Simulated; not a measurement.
We consider Li2CN2 (I4/mmm, No. 139, 5 atoms in the cell; start COD 4031435), described by PBEsol (PAW).

Run with plane-wave cutoff 520 eV, 14×14×14 k mesh, Fermi–Dirac smearing 0.01 eV, scalar-relativistic PAW data made under PBE.

Cell (measured lattice):

```
CELL_PARAMETERS angstrom
     -1.84350     1.84350     4.33400
      1.84350    -1.84350     4.33400
      1.84350     1.84350    -4.33400
ATOMIC_POSITIONS crystal
  N  0.14190 0.14190 0.00000
  N  0.85810 0.85810 0.00000
  C  0.00000 0.00000 0.00000
  Li 0.75000 0.25000 0.50000
  Li 0.25000 0.75000 0.50000
```

Problem. What does this level give for the band gap and Γ–Γ gap?

Solution. 
* **band gap**: 3.61 eV (direct)
* **Γ–Γ gap**: 5.19 eV

Note: the file's cell can be that of a phase stable at another temperature; cell and atoms aren't relaxed at this level (largest force component 0.36 eV/Å).

Computed values are for the static lattice.

Cost on a shared machine: about 60 core-seconds (a rough figure).
